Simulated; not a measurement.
Consider CdTe in the zinc blende structure (space group F-43m, No. 216; a = 6.5581 Å). Axes: x, y, z lie along the cube axes.

Computed with r2SCAN, spin-orbit coupling left out, earlier PAW set.

Base values:

```
Item                                 Value
---------------------  -------------------
Band gap                           1.16 eV
Electron mass              0.089 mₑ (at Γ)
Valence-band top at Γ  0.00, 0.00, 0.00 eV
```

It is then changed as follows: uniaxial stress, 1 GPa tension along z, with the cell and atoms free to relax against it.

Problem. What does the calculation give for the band gap after the change?

Solution. The band gap decreases by 0.10 eV (1.16 eV → 1.06 eV).

Problem. What does the calculation give for the electron mass after the change?

Solution. The electron mass (principal values) changes from 0.089 mₑ (at Γ) to 0.087 mₑ (at Γ).

Problem. What does the calculation give for the strain response after the change?

Solution. The strain response (xx, yy, zz) comes out as (−1.47, −1.47, +3.81) %.

Problem. Predict the new valence-band top at Γ.

Solution. The valence-band top at Γ (three highest levels, from the VBM) goes from 0.00, 0.00, 0.00 eV to 0.00, 0.00, -0.19 eV.

With Te present, leaving out spin-orbit coupling can change the band edges. Masses are band curvatures over ±0.01 Å⁻¹ around the edge. One number stands for values within 4 % of each other. Stability under load was not tested beyond the relaxation.
